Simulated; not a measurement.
Cell of (ZnO)5/(ScN)3 rock salt (001) superlattice on ZnO (ZnO held in this type, which need not be the stable form), relaxed at this level with a, b, angles of the cell held:

```yaml
crystal:
  lattice:
    - [3.06177, 0.00000, 0.00000]
    - [0.00000, 3.06177, 0.00000]
    - [0.00000, 0.00000, 17.66824]
  atoms:
    - { symbol: Zn, position: [0.00000, 0.00000, 0.99695] }
    - { symbol: O, position: [0.50000, 0.50000, 0.99993] }
    - { symbol: Zn, position: [0.50000, 0.50000, 0.12100] }
    - { symbol: O, position: [0.00000, 0.00000, 0.12023] }
    - { symbol: Zn, position: [0.00000, 0.00000, 0.24320] }
    - { symbol: O, position: [0.50000, 0.50000, 0.24320] }
    - { symbol: Zn, position: [0.50000, 0.50000, 0.36539] }
    - { symbol: O, position: [0.00000, 0.00000, 0.36617] }
    - { symbol: Zn, position: [0.00000, 0.00000, 0.48944] }
    - { symbol: O, position: [0.50000, 0.50000, 0.48646] }
    - { symbol: Sc, position: [0.50000, 0.50000, 0.61188] }
    - { symbol: N, position: [0.00000, 0.00000, 0.61413] }
    - { symbol: Sc, position: [0.00000, 0.00000, 0.74320] }
    - { symbol: N, position: [0.50000, 0.50000, 0.74320] }
    - { symbol: Sc, position: [0.50000, 0.50000, 0.87451] }
    - { symbol: N, position: [0.00000, 0.00000, 0.87226] }
```

These are PBE (plane waves to 420 eV, PAW) values and carry that method's errors. No spin–orbit coupling. Its k-point mesh 10×10×2, Fermi–Dirac width 0.01 eV.

Q: Give the plane-averaged electrostatic potential energy of an electron along the normal (the smooth PAW potential), about its mean over the cell.

A: (z (Å), V (eV)): (0.000, -7.39); (0.147, -6.33); (0.294, -3.87); (0.442, -0.57); (0.589, 3.12); (0.736, 6.13); (0.883, 7.67); (1.031, 8.18); (1.178, 7.88); (1.325, 6.64); (1.472, 4.17); (1.620, 0.64); (1.767, -2.78); (1.914, -5.49); (2.061, -6.99); (2.209, -6.95); (2.356, -5.37); (2.503, -2.63); (2.650, 0.80); (2.797, 4.21); (2.945, 6.53); (3.092, 7.76); (3.239, 8.06); (3.386, 7.47); (3.534, 5.90); (3.681, 3.10); (3.828, -0.49); (3.975, -3.73); (4.123, -6.15); (4.270, -7.22); (4.417, -6.72); (4.564, -4.74); (4.712, -1.76); (4.859, 1.81); (5.006, 5.02); (5.153, 7.02); (5.300, 7.95); (5.448, 7.98); (5.595, 7.09); (5.742, 5.21); (5.889, 2.12); (6.037, -1.44); (6.184, -4.46); (6.331, -6.54); (6.478, -7.16); (6.626, -6.22); (6.773, -3.88); (6.920, -0.68); (7.067, 2.94); (7.215, 5.89); (7.362, 7.54); (7.509, 8.17); (7.656, 7.95); (7.803, 6.86); (7.951, 4.38); (8.098, 0.78); (8.245, -2.73); (8.392, -5.56); (8.540, -7.18); (8.687, -7.25); (8.834, -5.78); (8.981, -3.16); (9.129, 0.14); (9.276, 3.36); (9.423, 5.52); (9.570, 6.70); (9.718, 6.81); (9.865, 6.01); (10.012, 4.59); (10.159, 2.23); (10.306, -1.40); (10.454, -5.72); (10.601, -9.57); (10.748, -11.85); (10.895, -11.92); (11.043, -9.78); (11.190, -5.96); (11.337, -1.53); (11.484, 2.35); (11.632, 4.91); (11.779, 6.34); (11.926, 7.01); (12.073, 6.89); (12.221, 5.99); (12.368, 4.34); (12.515, 1.48); (12.662, -2.60); (12.809, -6.95); (12.957, -10.40); (13.104, -11.96); (13.251, -11.23); (13.398, -8.38); (13.546, -4.23); (13.693, 0.09); (13.840, 3.46); (13.987, 5.49); (14.135, 6.64); (14.282, 7.06); (14.429, 6.67); (14.576, 5.54); (14.724, 3.46); (14.871, 0.01); (15.018, -4.34); (15.165, -8.52); (15.312, -11.38); (15.460, -12.14); (15.607, -10.64); (15.754, -7.25); (15.901, -2.97); (16.049, 1.04); (16.196, 3.86); (16.343, 5.57); (16.490, 6.60); (16.638, 6.87); (16.785, 6.05); (16.932, 4.29); (17.079, 1.40); (17.227, -2.01); (17.374, -4.92); (17.521, -6.88)
